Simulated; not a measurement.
## (Mg,Cd)S alloys, zinc blende start, 16-atom cells

Cells and atoms relaxed. Order is of the mixed sites (0 random, negative unlike neighbours favoured); cells of high symmetry are ordered arrangements. Sheared cells and those that changed their type are left out. Enthalpies are against end members in the zinc blende type. The zinc blende type need not be the stable form of MgS and CdS, so that mixing against the stable forms can cost more.

These are PBE (plane waves to 420 eV, PAW) values and carry that method's errors. Scalar-relativistic, without spin–orbit coupling; PBE gaps are too small against experiment.

| site fractions | space group | order in the first shell | volume (Å³/atom) | mixing enthalpy (meV a site of the first mixed sublattice) | PBE gap (eV) |
|---|---|---|---|---|---|
| (1) Mg 0.500, Cd 0.500 | Ima2 | -0.17 | 24.51 | 5 | 1.97 |
| (2) Mg 0.500, Cd 0.500 | R3m | 0.00 | 24.53 | 8 | 1.86 |
| (3) Mg 0.750, Cd 0.250 | Amm2 | -0.11 | 23.82 | 4 | 2.44 |
| (4) Mg 0.875, Cd 0.125 | F-43m | -0.14 | 23.48 | 2 | (withheld) |

**Question.** What belongs in the gaps?

**Answer.** 
- (4) Mg 0.875, Cd 0.125, PBE gap (eV): 2.87
